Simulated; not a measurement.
Effect of Ge on a S site (antisite) on GeS

Start from an 8-atom supercell of GeS in the GeS type structure (space group Pnma, No. 62; a = 10.661 Å, b = 3.681 Å, c = 4.356 Å; layered, stacked along the Cartesian x axis) at its relaxed geometry.

Now apply this change: a neutral Ge on a S site (antisite), atoms relaxed at fixed cell, starting from a slightly rattled geometry.

All numbers come from PBE-D3(BJ), spin-orbit coupling left out. Settings: 3×7×6 k-points, 0.01 eV Fermi–Dirac smearing. Displacements are measured after taking out the median shift of the host atoms along each axis, so they differ from plain differences of coordinates.

```tsv
quantity	base	changed	shift
largest displacement of a host atom from its site in the perfect cell	–	0.55 Å	–
shift of the substituted atom off its lattice site	–	0.18 Å	–
```

Final structure:

```
CELL_PARAMETERS angstrom
     10.66092     0.00000     0.00000
      0.00000     3.68123     0.00000
      0.00000     0.00000     4.35573
ATOMIC_POSITIONS crystal
  Ge 0.62805 0.74741 0.60947
  Ge 0.87775 0.24742 0.10582
  Ge 0.36371 0.24739 0.46403
  Ge 0.11374 0.74741 0.86970
  Ge 0.36590 0.74739 0.99620
  S  0.14145 0.24740 0.49785
  S  0.65345 0.24743 0.98279
  S  0.85347 0.74743 0.47867
```

In so small a cell the defect repeats every few ångströms: this is an ordered compound, not a dilute defect. The defect cell was run with spin polarisation from small starting moments, which died away: it ends non-magnetic. The program warned that a D3 coordination switch lies within reach, so dispersion energies are less smooth here.
